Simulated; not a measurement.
Fe_Ru in hcp Ru

Calculation: PBE, PAW (plane waves to 420 eV). Cell and caveats: 48-site cell; 4×4×4 shifted k-points; start: the Ru site; no Hubbard U; not converged in cell size; the relaxation kept the symmetry of the starting site; flagged in the runs: a host that isn't quite at rest in this cell.

Neighbours after relaxation, in Å: of the Fe atom: Ru 2.64, Ru 2.64, Ru 2.64, Ru 2.64, Ru 2.64, Ru 2.64, Ru 2.71, Ru 2.71 (the shell may go on).

Formation energies E_f are those of the neutral cell. Chemical conditions: host crystal and elements as references (Δμ(Ru) = 0.00 eV, Δμ(Fe) = 0.00 eV; Fe taken from its element, since no compound that bounds it was computed at this level; only phases computed here count, gases as isolated molecules at 0 K). Reference phases: Fe: bcc Fe, ferromagnetic, Ru: hcp Ru.

```
charge  moment (μB)  largest move off a lattice site (Å)  E_f, host crystal and elements as references (eV)
------  -----------  -----------------------------------  -------------------------------------------------
0               1.2                                 0.02                                               0.26
```

The host is a metal, so a fractional moment is normal and there are no charge levels to give.

Starting moments that weren't kept: charge 0 began with 3 μB and ended with 1.2.

Flagged in the runs: a host that isn't quite at rest in this cell.

All states together cost about 60 core-minutes (a rough figure).
